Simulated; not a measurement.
# Response to strain in Al

Base system: Al in the fcc (Cu type) structure (space group Fm-3m, No. 225; relaxed with 0.1 eV smearing).

```
Al
1.0
    0.00000     2.02062     2.02062
    2.02062     0.00000     2.02062
    2.02062     2.02062     0.00000
Al
1
Cartesian
  0.00000   0.00000   0.00000
```

Cartesian axes are those of the cell as printed.

Strains are applied to the cell and any free atomic positions relax; under biaxial strain the out-of-plane vector relaxes too.

Computed with PBE/PAW, without spin-orbit coupling.

Notes on the quantities. energy relative to the base: free energy F.

| case | energy relative to the base | out-of-plane strain |
|---|---|---|
| base | 0 meV/atom | – |
| biaxial strain −2.50 %, plane normal [111], relaxed out of plane | +8.6 meV/atom | +2.39 % |
| biaxial strain −1.67 %, plane normal [111], relaxed out of plane | +3.6 meV/atom | +1.68 % |
| biaxial strain −1.25 %, plane normal [111], relaxed out of plane | +1.9 meV/atom | +1.29 % |
| biaxial strain −0.83 %, plane normal [111], relaxed out of plane | +0.8 meV/atom | +0.86 % |
| biaxial strain −0.42 %, plane normal [111], relaxed out of plane | +0.2 meV/atom | +0.43 % |
| biaxial strain +0.42 %, plane normal [111], relaxed out of plane | +0.2 meV/atom | -0.43 % |
| biaxial strain +1.67 %, plane normal [111], relaxed out of plane | +3.0 meV/atom | -1.64 % |
| biaxial strain +2.08 %, plane normal [111], relaxed out of plane | +4.6 meV/atom | -1.99 % |
| biaxial strain +2.50 %, plane normal [111], relaxed out of plane | +6.6 meV/atom | -2.33 % |

Stability against distortions was not tested.
